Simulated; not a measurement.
SnF₄ (I4/mmm, No. 139), treated with PBE-D3(BJ) (plane waves, PAW).

Numerical settings: plane-wave cutoff 500 eV, scalar-relativistic PAW data made under PBE.

Computed at the level's own relaxed cell.

What does this level give for the equilibrium volume per atom, equilibrium lattice constant a and lattice parameter c?


- equilibrium volume per atom: 13.99 Å³/atom
- equilibrium lattice constant a: 4.139 Å
- lattice parameter c: 8.167 Å

Note: the volume lies 8 % above that of the published cell.

Spin–orbit coupling is not included.

Computed values are for the static lattice.

It cost roughly 4 core-minutes of CPU time.
